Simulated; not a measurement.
Adsorption energy and surface dipole of Cl on the 1x1 (100) surface of rock-salt TiC (cut with top plane C + Ti), one in a 2x2 cell, started at the site 'bridge C-Ti (span 2.2 Å)', worked from the runs' numbers; total energies count from the potentials' own zero.

Host crystal: rock-salt TiC, a metal or without a clear band gap (PBE).

Level of theory: RPBE, at the PBE geometry (plane waves to 420 eV, PAW).

Slab: 33 atoms, 6.6 Å thick at the start under the adsorbate (thin: gaps and levels are the slab's own); k 5x5x1, smearing 0.1 eV, dipole-corrected; single point; on the structure that PBE left under its start's symmetry; no spin, no spin-orbit, no U, no dispersion correction. At the end it is bonded to Ti. In PBE it is, or lies within 0.03 eV of, the lowest of the starts that converged; the order may differ at this level.

| quantity | value |
|---|---|
| slab with the adsorbate | -45203.039 eV |
| clean slab, same cell and mesh | -44118.918 eV |
| reference, ½ Cl2(g) | -1083.309 eV |
| area of the cell | 37.55 Å² |
| change of the step from the bottom to the top vacuum level | 1.932 eV |

Problem. What is the adsorption energy against this reference?

Solution. E(slab + adsorbate) − E(slab) − E(reference) = -0.81 eV, so in this state the adsorbate is more stable than in the reference, at a coverage of 2.66 a nm².

Problem. What dipole does adsorption add to the slab along the outward normal (Helmholtz relation, ε₀ = 0.005526 e/(V·Å))?

Solution. p = −ε₀·A·ΔV = -0.401 e·Å = -1.93 D; its negative end points to the vacuum, which raises the vacuum level.
